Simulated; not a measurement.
**What uniaxial strain ε_xx = +0.58 % does to PtS2**

Base system: PtS2 in the CdI2 type structure (space group P-3m1, No. 164; a = 3.560 Å, c = 4.382 Å; relaxed with 0.1 eV smearing). At this level the layers collapse onto each other: c is much shorter than in real PtS2, whose layers are held apart by a van der Waals gap. Axes: x lies along a and z along c of the hexagonal cell.

Now apply this change: the cell is stretched by 0.58 % along x with no lateral relaxation; the atoms relax in the strained cell.

Level of theory: Kohn–Sham DFT with the PBEsol-D3(BJ) functional, run with PAW and 420 eV plane waves, without spin-orbit coupling. k-mesh 19×19×13 (Γ-centred); smearing 0.1 eV (Fermi–Dirac).

| quantity | base | changed | shift |
|---|---|---|---|
| volume per atom | 16.03 Å³ | 16.12 Å³ | +0.09 Å³ |
| space group | P-3m1 (No. 164) | C2/m (No. 12) | – |
| shortest interatomic distance | 2.374 Å | 2.374 Å | 0.000 Å |
| energy relative to the base (free energy F) | 0 meV/atom | +0.4 meV/atom | +0.4 meV/atom |
| pressure (mean of the normal stresses, compression positive) | 0.0 GPa | -0.7 GPa | -0.7 GPa |
| band gap | zero | zero | – |
| stress (xx, yy, zz, yz, xz, xy; compression positive) | – | (-1.5, -0.4, -0.3, -0.2, 0.0, 0.0) GPa | – |

Whether these cells are dynamically stable was not tested. All final runs are without spin polarisation. The zero gap and the stresses belong to this collapsed cell; real PtS2, with its wider layer spacing, is a semiconductor.
